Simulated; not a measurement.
## What Ti vacancy, symmetric start does to BaTiO3

Take a 15-atom supercell of BaTiO3 (space group P4mm, No. 99; a = 3.955 Å, c = 4.046 Å) at its relaxed geometry as the base.

The change: a neutral Ti vacancy, symmetric start, atoms relaxed at fixed cell.

Calculations: plane-wave PAW DFT at the PBEsol level (unnamed code 420 eV), no SOC, earlier PAW set. k-mesh 4×5×5 (Γ-centred); smearing 0.01 eV (Fermi–Dirac).

```json
{
 "pressure": "8.8 GPa (base 0.0 GPa)",
 "energy_gained_by_relaxation": "0.96 eV",
 "largest_displacement_of_a_host_atom_from_its_site_in_the_perfect_cell": "0.37 Å",
 "mean_distance_from_the_defect_site_to_its_nearest_host_atoms": "2.07 Å (base 1.84 Å, the single short Ti–O bond)"
}
```

The magnetic state is the one reached from the starting moments; the real material's order can differ, and small cells can't hold many antiferromagnetic ones. The cell is small, so the values are those of an ordered compound at a high defect concentration; dilute-limit values will differ. A case with no gap was solved on a k-mesh chosen for an insulator, which is coarse for it. The defect cell started in space group Cm and relaxed to the higher symmetry C2/m; no lower-symmetry start was made, so it may sit on a saddle. No Hubbard U is applied, and correlation can decide whether such a compound is a metal. Spin-polarised in the final run: Ti vacancy; the other runs are not. The defect cell is spin-polarised and ends with 4.0 μB.
